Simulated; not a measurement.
Reference: VCu3S4 (P-43m), PBEsol, rigid bands (plane waves, PAW, scalar-relativistic); axes and stresses refer to this cell.

```yaml
crystal:
  lattice:
    - [5.31736, 0.00000, 0.00000]
    - [0.00000, 5.31736, 0.00000]
    - [0.00000, 0.00000, 5.31736]
  atoms:
    - { symbol: V, position: [0.00000, 0.00000, 0.00000] }
    - { symbol: Cu, position: [0.00000, 0.50000, 0.00000] }
    - { symbol: Cu, position: [0.50000, 0.00000, 0.00000] }
    - { symbol: Cu, position: [0.00000, 0.00000, 0.50000] }
    - { symbol: S, position: [0.76096, 0.23904, 0.76096] }
    - { symbol: S, position: [0.23904, 0.23904, 0.23904] }
    - { symbol: S, position: [0.23904, 0.76096, 0.76096] }
    - { symbol: S, position: [0.76096, 0.76096, 0.23904] }
```

The Seebeck coefficient, p-type 1e19 cm⁻³ comes out as 389 μV/K, the band gap is 1.05 eV and the electron conductivity mass is 1.93 mₑ.

Change: functional r2SCAN on the same cell. What happens to Seebeck coefficient, p-type 1e19 cm⁻³, band gap, electron conductivity mass?

Seebeck coefficient, p-type 1e19 cm⁻³ moves little, to 390 μV/K; band gap grows to 1.22 eV; electron conductivity mass increases to 2.1 mₑ.

Masses are for dilute carriers at 300 K, harmonic means over directions unless an axis is named. Seebeck coefficients are for the stated density at 300 K, with one relaxation time for all states and whether or not that doping can be reached. Spin-orbit coupling is left out unless a row names it. 

Formula and space group known from diffraction (Crystallography Open Database), not checked to be the room-temperature form: VCu3S4 (P-43m). Treated as nonmagnetic, magnetic states not searched for: VCu3S4 (P-43m).
